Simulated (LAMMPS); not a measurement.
Interface speed of Si (diamond structure) against its melt at 1350 K on three faces.

Model: classical MD, pair style edip, file Si.edip, run in LAMMPS.

```json
[
 {"face": "001", "speed": "4.2 ± 0.1 m/s"},
 {"face": "110", "speed": "3.88 ± 0.08 m/s"},
 {"face": "111", "speed": "2.6 ± 0.1 m/s"}
]
```

The ± values are statistical; the model's systematic error is not in them.
